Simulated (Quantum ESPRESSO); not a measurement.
# How a calculation on ZnGeP2 (I-42d, 8 atoms in the cell) responds to its settings

```
CELL_PARAMETERS angstrom
      2.72750    -2.72750     5.37710
      2.72750     2.72750     5.37710
     -2.72750    -2.72750     5.37710
ATOMIC_POSITIONS crystal
  Zn 0.50000 0.25000 0.75000
  Zn 0.00000 0.00000 0.00000
  Ge 0.50000 0.75000 0.25000
  Ge 0.00000 0.50000 0.50000
  P  0.99544 0.62500 0.12956
  P  0.49544 0.37956 0.37500
  P  0.00456 0.12500 0.62044
  P  0.50456 0.87044 0.87500
```

Base run A: Quantum ESPRESSO 7.5 with PBE, PSlibrary PAW (PBE) pseudopotentials, self-consistent single point.

Its settings: ecutwfc = 50 Ry; ecutrho = 300 Ry; occupations = smearing; smearing = fermi-dirac; degauss = 0.0036749 Ry; K_POINTS = automatic 4 4 4 0 0 0; conv_thr = 1e-09 Ry.

The starting cell comes from a database of computed structures (which also holds hypothetical and non-ambient phases and stackings), without a prior relaxation at this level. Its lattice was rescaled by a random factor within 2.5 % of one.

ΔF is the free energy per atom less that of run A. 

| run | mixing_ndim | ΔF (meV/atom) | pressure (GPa) | largest force (eV/Å) | gap on the mesh (eV) |
|---|---|---|---|---|---|
| A | default | 0.00 | 1.91 | 0.180 | 1.250 |
| B | 2 | 0.00 | 1.91 | 0.179 | 1.250 |
| C | 4 | 0.00 | 1.91 | 0.180 | 1.250 |
| D | 6 | 0.00 | 1.91 | 0.180 | 1.250 |
| E | 12 | 0.00 | 1.91 | 0.180 | 1.250 |
| F | 16 | 0.00 | 1.91 | 0.180 | 1.250 |
| G | 20 | 0.00 | 1.91 | 0.180 | 1.250 |

Runs B, C, D, E, F, G reached the same state as A (within 1 meV/atom).
